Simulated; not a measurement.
Take TiO2 in the anatase structure (space group I4_1/amd, No. 141; a = 3.7988 Å, c = 9.7007 Å) as the base.

Level of theory: PBE (PAW, no spin-orbit coupling).

For the base:

* **Smallest direct gap**: 2.43 eV

It is then changed as follows: an isotropic linear strain of −1.20 %, atoms relaxed at fixed cell.

Question: How does this affect the largest internal atomic displacement?

Answer: The largest internal atomic displacement amounts to 0.012 Å.

Question: How does this affect the smallest direct gap?

Answer: The smallest direct gap increases by 0.08 eV to 2.51 eV.

Question: Predict the mean deformation potential ΔEg/Δln V of the fundamental gap, which is indirect (2.13 eV in the base).

Answer: The mean deformation potential ΔEg/Δln V of the indirect fundamental gap is -1.1 eV.

Question: What happens to the energy relative to the base?

Answer: The energy increases by 9.3 meV/atom.

Whether these cells are dynamically stable was not tested. All final runs are without spin polarisation.
